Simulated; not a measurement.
Worked example: relaxation of the atoms of MgTi2Fe4O10 (P1, 17 atoms in the cell).

Method of the run: PBEsol, default PAW files made with PBE (plane waves).

This input was run:

Input:
```yaml
crystal:
  lattice:
    - [5.050241, 0.000000, 0.000000]
    - [-2.446559, 4.967249, 0.000000]
    - [-0.076517, -2.895257, 7.119604]
  atoms:
    - { symbol: Mg, position_ang: [-0.051369, 2.141212, 5.501475] }
    - { symbol: Ti, position_ang: [-0.134636, -1.237748, 3.742377] }
    - { symbol: Ti, position_ang: [-2.245776, 4.633135, 0.263354] }
    - { symbol: Fe, position_ang: [-0.013945, -0.444419, 6.449008], spin: 4.0 }
    - { symbol: Fe, position_ang: [2.423920, 0.977190, 4.222217], spin: 4.0 }
    - { symbol: Fe, position_ang: [2.659489, 0.723191, 1.391299], spin: 4.0 }
    - { symbol: Fe, position_ang: [-0.018873, 2.887925, 2.240646], spin: 4.0 }
    - { symbol: O, position_ang: [-1.434437, 4.201480, 1.776704] }
    - { symbol: O, position_ang: [4.280371, -2.067668, 5.051010] }
    - { symbol: O, position_ang: [0.956452, 4.101351, 0.211723] }
    - { symbol: O, position_ang: [3.324435, -0.421390, 2.935811] }
    - { symbol: O, position_ang: [1.384207, -1.818885, 6.905873] }
    - { symbol: O, position_ang: [-1.059816, 2.534093, 3.786277] }
    - { symbol: O, position_ang: [-0.761177, 1.471514, 1.023593] }
    - { symbol: O, position_ang: [1.770099, 2.121654, 2.437532] }
    - { symbol: O, position_ang: [-1.572102, 0.839454, 6.104178] }
    - { symbol: O, position_ang: [0.669508, 0.177189, 4.693514] }
basis:
  ecutwfc: 30.9 Ry
kpoints:
  mp_grid:
    grid: [5, 4, 3]
hamiltonian:
  xc: pbesol
  pseudopotentials:
    kind: paw
magnetization:
  spin_polarized: true
scf:
  occupations:
    method: fermi_dirac
    width: 0.0015 Ry
  convergence:
    dr2_threshold: 1.0e-03 eV
relax:
  f_tol: 0.03
output:
  forces: true
  eigenvalues: true
  stress: true
```

Output (repeated stretches shortened):

```
   [... SCF lines of the steps left out ...]
relax step   1: F+E_penalty+E_count = -30270.26623668 eV  Δ(F+E_penalty+E_count) = +0.000e0 eV  max|allowed force component| = 4.274e0 eV/Å  Δτ_max = 0.0000 Å  (13 SCF iters, accepted)
relax step   2: F+E_penalty+E_count = -30270.96367451 eV  Δ(F+E_penalty+E_count) = -6.974e-1 eV  max|allowed force component| = 2.335e0 eV/Å  Δτ_max = 0.0810 Å  (7 SCF iters, accepted)
relax step   3: F+E_penalty+E_count = -30271.21358471 eV  Δ(F+E_penalty+E_count) = -2.499e-1 eV  max|allowed force component| = 1.458e0 eV/Å  Δτ_max = 0.2000 Å  (9 SCF iters, accepted)
   [... lines left out ...]
relax step   6: F+E_penalty+E_count = -30271.54654889 eV  Δ(F+E_penalty+E_count) = -3.185e-2 eV  max|allowed force component| = 1.013e-1 eV/Å  Δτ_max = 0.0504 Å  (5 SCF iters, accepted)
relax step   7: F+E_penalty+E_count = -30271.54885607 eV  Δ(F+E_penalty+E_count) = -2.307e-3 eV  max|allowed force component| = 3.423e-2 eV/Å  Δτ_max = 0.0179 Å  (3 SCF iters, accepted)
relax step   8: F+E_penalty+E_count = -30271.54951759 eV  Δ(F+E_penalty+E_count) = -6.615e-4 eV  max|allowed force component| = 1.667e-2 eV/Å  Δτ_max = 0.0073 Å  (2 SCF iters, accepted)
solved again in the potential of the output density, not every published eigenvalue holds within its bar …
the relaxation's final electronic state is not compared with the one that a single-point calculation of its input finds at the relaxed geometry …
   [... lines left out ...]
WARN: an SCF from antiferromagnetic starting moments (0.00, 0.00, 0.00, 4.00, -4.00, -4.00, 4.00, 0.00, 0.00, 0.00, 0.00, 0.00, 0.00, 0.00, 0.00, 0.00, 0.00 …
Absolute magnetization: 18.0277 μB (∫|ρ↑−ρ↓|, with the PAW one-centre terms)
Free energy (F): -30271.549518 eV
Fermi energy:    10.961213 eV
   [... lines left out ...]
    - { symbol: O, position: [0.029644157934607646, 0.3691406975255325, 0.1305181724788452] }
    - { symbol: O, position: [0.6576778339934101, 0.6408212089749584, 0.3698590147406982] }
    - { symbol: O, position: [0.006687848948876807, 0.6405343610392047, 0.8430175710462132] }
    - { symbol: O, position: [0.36331922258324084, 0.42123480156852405, 0.6482224044416368] }
```

The run converged. 

Summary of the result:
* **Free energy E − TS (on the zero of these files)**: -30271.5495 eV
* **Fermi level (on the code's own zero)**: 10.96 eV
* **Pressure**: -2.76 GPa
* **Largest force (vector length)**: 0.018 eV/Å
* **Size of the cell's spin moment**: 18.00 μB
* **Relaxation steps**: 8

The starting cell comes from a database of computed structures (which also holds hypothetical and non-ambient phases and stackings), without a prior relaxation at this level. Its lattice was rescaled by a random factor within 2.5 % of one. For this run, on top of that: atoms moved at random. The magnetic order is ferromagnetic, as in the typed start; others were not searched systematically. The program warned that, by what it read of turns of the moments, another magnetic order lies lower. The program's pressure includes its estimate of the finite-basis (Pulay) stress. Without the estimate this run gives -3.47 GPa. The typed SCF threshold of 0.001 eV is far looser than the program advises for forces and stress, so the pressure and the small remaining forces are only rough.

Cost on one core of a shared machine: roughly 20 min.
